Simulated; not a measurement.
The starting structures come from a database of crystals and need not be the phases stable at ambient conditions.

 Where the default PAW files enter, the runs use the earlier of the program's two default sets.

Crystal: HfSO (P2_13, not sure to be the ambient phase, 12 atoms a cell, 15.1 Å³ an atom, 2 GPa at this level); both levels run on this one cell.

Complex bands along the normal of (001) by the program (plane waves, PAW, no spin-orbit coupling). r2SCAN gives a gap of 3.34 eV and a slowest mid-gap decay of 0.310 1/Å.

**Question.** What does PBE give on the same cell, and what does that do to the current through 2 nm?

**Answer.** Gap 2.93 eV, κ = 0.285 1/Å. The mid-gap transmission through 2 nm changes by exp(2 × 20 × (0.310 − 0.285)) = a factor of 2.7 against r2SCAN.

The program is a quantum-chemistry and plane-wave code.
